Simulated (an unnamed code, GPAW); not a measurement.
A GPAW input for a self-consistent single point of Ga3Hg (I4/mmm, 4 atoms in the cell) (DFT LDA (Perdew-Wang 92), plane waves, GPAW PAW datasets LDA (gpaw-data 1.0.1)):

```python
from ase import Atoms
from ase.units import GPa
from gpaw import GPAW, PW, FermiDirac

atoms = Atoms(['Ga', 'Ga', 'Ga', 'Hg'],
              cell=[[-2.121365, 2.121365, 4.644065],
                    [2.121365, -2.121365, 4.644065],
                    [2.121365, 2.121365, -4.644065]],
              scaled_positions=[[0.750000, 0.250000, 0.500000],
                                [0.250000, 0.750000, 0.500000],
                                [0.500000, 0.500000, 0.000000],
                                [0.000000, 0.000000, 0.000000]],
              pbc=True)

calc = GPAW(mode=PW(550),
            xc='LDA',
            kpts=(7, 7, 7),
            occupations=FermiDirac(0.136),
            nbands=-12,
            convergence={'density': 1e-05, 'energy': 1e-05},
            symmetry={'symmorphic': False, 'tolerance': 0.0005},
            maxiter=100,
            txt='-')

atoms.calc = calc

energy = atoms.get_potential_energy()
print('Energy (eV):', round(energy, 6))
forces = atoms.get_forces()
print('Forces (eV/Ang):')
print(forces.round(5))
stress = atoms.get_stress()
print('Stress (GPa, Voigt):', (stress / GPa).round(4))
```

**Question.** Translate this input to the unnamed code.

**Answer.** This is the input that was run; spellings and numerical settings could be chosen otherwise.

Unnamed-code input:
```yaml
# Ga3Hg
crystal:
  lattice:
    - [-2.121365, 2.121365, 4.644065]
    - [2.121365, -2.121365, 4.644065]
    - [2.121365, 2.121365, -4.644065]
  atoms:
    - { symbol: Ga, position_ang: [0.000000, 2.121365, 2.322033] }
    - { symbol: Ga, position_ang: [2.121365, 0.000000, 2.322033] }
    - { symbol: Ga, position_ang: [0.000000, 0.000000, 4.644065] }
    - { symbol: Hg, position_ang: [0.000000, 0.000000, 0.000000] }
basis:
  ecutwfc: 420.0
kpoints:
  mp_grid: { grid: [7, 7, 7] }
hamiltonian:
  xc: lda
  pseudopotentials: { paw: { folder: ./paw }, kind: paw }
scf:
  occupations: { method: fermi_dirac, width: 0.136 }
output:
  forces: true
  eigenvalues: true
  stress: true
```

Basis settings and potentials, where a program has them, do not carry over. This input uses DFT, LDA (PW92), plane waves, PAW files made with PBE. LDA parametrisations can differ slightly between programs. Both were run: pressure -5.52 GPa in GPAW and -5.49 in the unnamed code. The unnamed code's pressure is the one without its finite-basis correction.

On the unnamed code: the starting cell comes from a database of computed structures (which also holds hypothetical and non-ambient phases and stackings), without a prior relaxation at this level. With a pressure of about -5 GPa the cell is away from its equilibrium volume at this level.

On GPAW: the starting cell comes from a database of computed structures (which also holds hypothetical and non-ambient phases and stackings), without a prior relaxation at this level. With a pressure of about -6 GPa the cell is away from its equilibrium volume at this level.
